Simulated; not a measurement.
OH on the 1x1 (10-10) surface of wurtzite GaN (cut with top plane Ga + N), one in a 2x1 cell, started at the site 'top Ga #2'

Host crystal: wurtzite GaN, with a band gap (PBE, scalar-relativistic without spin-orbit coupling).

The numbers are results of HSE06, at the PBE geometry (plane waves to 420 eV, PAW), not measurements.

Slab: 34 atoms, 9.3 Å thick at the start under the adsorbate (thin: gaps and levels are the slab's own); k 3x3x1, smearing 0.01 eV, dipole-corrected; single point; no symmetry held, on the structure that PBE left; spin-polarised, ending with about 1.0 μB a cell; orders that need a larger cell were not tried, no spin-orbit, no U, no dispersion correction. The program's check for a lower electronic state was not made. It is one chosen start, not shown to be the lowest state of the adsorbate.

```yaml
adsorption energy against H2O(g) − ½ H2(g) at the same level: 0.33 eV
change_of_the_step_from_the_bottom_to_the_top_vacuum_level_against_the_clean_slab: 0.37 eV
height of the binding atom over the mean of the host atoms within 0.3 Å of the top one: 1.752 Å
magnetic_moment_of_the_cell: 1.00 μB
nearest_host_atoms_of_the_binding_atom: Ga at 1.82 Å, N at 3.10 Å, N at 3.16 Å
note: in the relaxation the adsorbate left its starting site by 2.5 Å
```

A negative adsorption energy means that the adsorbate is more stable on the surface than in its reference.
